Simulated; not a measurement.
The starting structures come from a database of crystals and need not be the phases stable at ambient conditions.

The first run of each system starts from parallel moments on all its atoms from V to Ni; any other order comes from its own run or couplings.

Here is the system:

```
CELL_PARAMETERS angstrom
      1.49642     0.86396     6.18623
     -1.49642     0.86396     6.18623
      0.00000    -1.72791     6.18623
ATOMIC_POSITIONS crystal
  Cr 0.50000 0.50000 0.50000
  Ag 0.00000 0.00000 0.00000
  O  0.88694 0.88694 0.88694
  O  0.11306 0.11306 0.11306
```

Space group of this cell: R-3m. The cell is taken as given; by PBEsol+U its mean pressure is -1.3 GPa.

Signs of the converged moments (0: under 0.4 μB), in the order of the atoms: + 0 0 0.

Imposed collinear ferromagnetic reference state. Couplings at constrained moments on a 10×10×10 mesh, U_eff Cr 3.70 eV. Fermi-Dirac width 0.05 eV. Tables hold the largest couplings alone.

J is given for unit vectors with both (i,j) and (j,i) in the sum; positive is ferromagnetic.

### Question
Give the site moments and the largest exchange couplings that PBEsol+U yields.

### Answer
Moments (μB, in spheres of 0.41 times each site's shortest bond): Cr1 2.49.

```csv
site,partner,distance (Å),neighbours,J (meV)
Cr1,Cr1,2.99,6,1.68
Cr1,Cr1,5.18,6,0.09
Cr1,Cr1,5.99,6,-0.17
Cr1,Cr1,6.42,6,-0.15
Cr1,Cr1,7.09,6,-0.06
Cr1,Cr1,7.69,12,-0.06
```
